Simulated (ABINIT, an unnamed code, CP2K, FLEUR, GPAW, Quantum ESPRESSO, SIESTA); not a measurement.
# ScCl3 (R-3, 8 atoms in the cell) computed with different codes at matched settings

Self-consistent single point.

```xyz
8
Lattice="3.2044 1.8500 6.0837 -3.2044 1.8500 6.0837 0.0000 -3.7001 6.0837" Properties=species:S:1:pos:R:3 pbc="T T T"
Sc     0.0000     0.0000     6.0834
Sc     0.0000     0.0000    12.1676
Cl     0.9008     1.8505     7.4989
Cl    -0.9008    -1.8505    10.7522
Cl    -2.0530    -0.1451     7.4989
Cl     2.0530     0.1451    10.7522
Cl     1.1522    -1.7054     7.4989
Cl    -1.1522     1.7054    10.7522
```

All programs got the same cell, k-point mesh and kind of occupations (in the unnamed code's words: kpoints.mp_grid.grid = 4 4 4; scf.occupations.method = fermi_dirac; scf.occupations.width = 0.02 eV); potentials, basis and cutoffs are each program's usual ones.

| code | model | pressure (GPa) | largest force (eV/Å) | gap on the mesh (eV) | k-points | cutoff |
|---|---|---|---|---|---|---|
| SIESTA | GGA PBEsol, numerical atomic orbitals DZP, PseudoDojo PBEsol standard norm-conserving potentials (rewritten from UPF to PSML) | -2.04 | 0.174 | 3.523 | 44 | grid 350 Ry |
| FLEUR | PBEsol, all-electron FLAPW (FLEUR), scalar-relativistic valence | – | 0.207 | 3.733 | 14 | Kmax 4.6 1/bohr |
| GPAW | PBEsol, GPAW PAW datasets PBEsol (made by gpaw-setup) | -1.18 | 0.219 | 3.729 | 14 | 800 eV |
| Quantum ESPRESSO | PBEsol, PseudoDojo standard norm-conserving (PBESOL) pseudopotentials | -1.22 | 0.230 | 3.742 | 14 | 80 Ry |
| ABINIT | PBEsol, PAW (JTH v2.0 PBE PAW, files made for PBE) | -1.11 | 0.224 | 3.727 | 14 | 816 eV |
| unnamed code | PBEsol, PAW files made with PBE | -1.21 | 0.228 | 3.735 | 14 | default |
| CP2K | PBEsol, GPW, DZVP-MOLOPT-SR-GTH basis, GTH-PBE potentials (GTH_POTENTIALS) | -1.45 | 0.191 | 3.730 | 36 | grid 600 Ry |

A dash marks a value that a program does not give, or that is left out as unsure.

Gaps are read on the mesh.

The spread over the programs that give each value: pressure within 0.93 GPa; largest force within 0.056 eV/Å; gap on the mesh within 0.219 eV.

The starting cell comes from a database of computed structures (which also holds hypothetical and non-ambient phases and stackings), without a prior relaxation at this level.

Why do the programs differ, and what cannot be compared?

Differences of this kind can come from the potentials, where these differ, and from what each basis and cutoff leave unconverged. The zero of total energies and Fermi levels follows the potentials and each program's conventions, so they are not compared here. SIESTA and CP2K use small atom-centred bases, whose incompleteness enters pressures, forces and empty levels differently from a plane-wave cutoff. FLEUR treats all electrons, but the usual bases taken here (sphere radii, linearisation, local orbitals, empty states) were not tested for convergence, so the values are no reference for the others. The unnamed code's pressure is given at a fixed set of plane waves, as the other plane-wave codes print theirs. The programs reduce the same mesh by symmetry to different extents, which changes the work and not the result. In the gap, SIESTA (by 0.209) lies more than 0.12 eV from the median of the plane-wave programs.

The unnamed code is a quantum-chemistry and plane-wave program.

Keys are those of the unnamed code.
